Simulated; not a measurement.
The starting structures come from a database of crystals and need not be the phases stable at ambient conditions.

 Where the default PAW files enter, the runs use the earlier of the program's two default sets.

Input:

```yaml
crystal:
  lattice:
    - [5.88499, 0.00000, 0.00000]
    - [-2.94249, 5.09655, 0.00000]
    - [0.00000, 0.00000, 7.40487]
  atoms:
    - { symbol: K, position: [0.00000, 0.00000, 0.50000] }
    - { symbol: Sc, position: [0.00000, 0.00000, 0.00000] }
    - { symbol: Mo, position: [0.33333, 0.66667, 0.24818] }
    - { symbol: Mo, position: [0.66667, 0.33333, 0.75182] }
    - { symbol: O, position: [0.83550, 0.16450, 0.82808] }
    - { symbol: O, position: [0.16450, 0.83550, 0.17192] }
    - { symbol: O, position: [0.83550, 0.67100, 0.82808] }
    - { symbol: O, position: [0.16450, 0.32900, 0.17192] }
    - { symbol: O, position: [0.32900, 0.16450, 0.82808] }
    - { symbol: O, position: [0.67100, 0.83550, 0.17192] }
    - { symbol: O, position: [0.33333, 0.66667, 0.48437] }
    - { symbol: O, position: [0.66667, 0.33333, 0.51563] }
```

Space group of this cell: P-3m1. The cell is taken as given; by r2SCAN its mean pressure is -5.8 GPa.

Transport runs along the normal of the first two printed cell vectors, the (001) plane of the conventional cell.

No gap correction and no spin-orbit coupling; mid-gap values are interpolated between computed energies.

Q: State the band gap and the smallest decay constant κ at mid-gap according to the program with r2SCAN.

A: Gap 3.86 eV on a 6×6×4 mesh; κ = 0.597 1/Å, at the zone centre.
